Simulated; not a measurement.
By hand: formation energy of the neutral Ca_Ga in GaN (wurtzite, P6₃mc)

Consider the formation energy of the neutral Ca_Ga in GaN (wurtzite, P6₃mc). Reaction: 64 GaN (wurtzite) + Ca (fcc) → cell A + Ga (Cmce).

A: a supercell of 128 sites of GaN (wurtzite, P6₃mc) with Ca on a Ga site (4 N at 2.24–2.25 Å); partly filled levels (the hole of the neutral acceptor) with PBE; an odd number of electrons; spin state with PBE: net moment 0.8 μB a cell.

Method: PAW, neutral cells at 0 K with nuclei at rest, on structures from PBE. The program runs with its default PAW set. Other levels take these structures. The lattices are those relaxed with PBE, so at other levels the solids can be strained, which adds to the spread. Larger cells are relaxed from a start prepared with the learned potential CHGNet till forces fall under 0.03 eV/Å, which some starts already meet. A dispersion term (D3(BJ), or D4 for r2SCAN) was computed beside these levels and is taken off wherever the name lacks it. The PAW files were made for PBE and serve at the other functionals too. Space groups of crystals are read within 0.01 Å. No search over spin orders was made beyond those shown. Mesh and cell size may move defect energies by 0.1 eV or more. The value holds for the reservoirs listed; other chemical potentials shift it.

Total energies of the cells in eV, at zero smearing width. They compare only within one column; the weights balance every element.

| cell | atoms | weight | r2SCAN | PBE+D3(BJ) |
|---|---|---|---|---|
| A: GaN:Ca_Ga | 128 | +1 | -265317.53449 | -264810.65387 |
| Ga (Cmce) | 4 | +1/4 | -15161.02595 | -15133.22259 |
| GaN (wurtzite) | 128 | −1 | -267287.79256 | -266778.34624 |
| Ca (fcc) | 1 | −1 | -1821.67356 | -1817.09090 |

r2SCAN: (-265317.53449) + 1/4 × (-15161.02595) − (-267287.79256) − (-1821.67356) = 1.675 eV.

PBE+D3(BJ): (-264810.65387) + 1/4 × (-15133.22259) − (-266778.34624) − (-1817.09090) = 1.478 eV.

What follows from the r2SCAN value: The value above is the Ga-rich limit, with Ga (Cmce) as reservoir. The host forms with -0.65 eV/atom at this level, so before it gives way to its other element Δμ(Ga) can go down to -0.65 × 2 = -1.30 eV (other compounds may narrow the range). The defect releases 1 Ga, so the Ga-poor limit is 1.68 + 1 × (-1.30) = 0.38 eV with Ca metal kept as reservoir. That is a lower bound: under nitrogen-rich conditions Ca metal turns into Ca₃N₂, which lowers the chemical potential of Ca and raises the formation energy.

With the reservoirs of the reaction as written, and without entropy terms or charged states, the share of sites that hold the defect in equilibrium is exp(−1.68 eV/k_BT) = 3.4×10^-9 at 1000 K.
